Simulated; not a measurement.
Start from MoTe2 in the 2H-MoS2 type structure (space group P6_3/mmc, No. 194; layered, stacked along the Cartesian z axis).

```
CELL_PARAMETERS angstrom
      3.54193     0.00000     0.00000
     -1.77097     3.06740     0.00000
      0.00000     0.00000    14.18201
ATOMIC_POSITIONS crystal
  Mo 0.33333 0.66667 0.75000
  Mo 0.66667 0.33333 0.25000
  Te 0.33333 0.66667 0.12347
  Te 0.66667 0.33333 0.62347
  Te 0.66667 0.33333 0.87653
  Te 0.33333 0.66667 0.37653
```

Cartesian axes are those of the cell as printed.

Level of theory: r2SCAN+rVV10 (PAW; 500 eV plane waves; no spin-orbit coupling), earlier PAW set.

Strains are applied to the cell and any free atomic positions relax; under biaxial strain the out-of-plane vector relaxes too; under stress the whole cell relaxes.

One change was made to it. Results:

| quantity | base | after |
|---|---|---|
| band gap | 0.87 eV | 0.85 eV |
| smallest direct gap | 1.09 eV | 1.08 eV |

Task: Name the change that was made.
(A) uniaxial stress, 3 GPa compression along z
(B) uniaxial strain ε_zz = −5.14 %
(C) tensor shear ε_yz = −3.68 %
(D) biaxial strain −1.77 %, plane normal [001], relaxed out of plane
(E) isotropic strain −4.23 %

Result: C, tensor shear ε_yz = −3.68 %. For comparison, the smallest direct gap in the other runs: biaxial strain −1.77 %, plane normal [001], relaxed out of plane gives 1.24 eV; isotropic strain −4.23 % gives 0.90 eV; uniaxial stress, 3 GPa compression along z gives 1.00 eV; uniaxial strain ε_zz = −5.14 % gives 1.03 eV.

Spin-orbit coupling, missing from the scalar runs, can matter with Te. Beyond what the load breaks, stability against distortions was not tested.
